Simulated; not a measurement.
The reference is WO₃ (space group P6/mmm, No. 191; a = 7.442 Å, c = 3.826 Å).

Computed with plane-wave PAW DFT at the PBE level (unnamed code 420 eV), no SOC.

One change was made to it. Results:

The gap character is still indirect, A → Γ; the lattice parameter a falls by 0.141 Å (7.442 Å → 7.301 Å); the band gap rises by 0.06 eV (0.66 eV → 0.72 eV).

**Question.** Which of these changes matches the shifts?
A) pressure −1 GPa
B) pressure 3 GPa
C) pressure 10 GPa
D) pressure 0.7 GPa

**Answer.** C, pressure 10 GPa. For comparison, the lattice parameter a in the other runs: pressure 0.7 GPa gives 7.432 Å; pressure −1 GPa gives 7.458 Å; pressure 3 GPa gives 7.397 Å.

With W present, leaving out spin-orbit coupling can change the band edges. Load acts through the strain it causes; cell and atoms are relaxed under it. No phonon test of stability was made. Competing high-pressure phases were not computed.
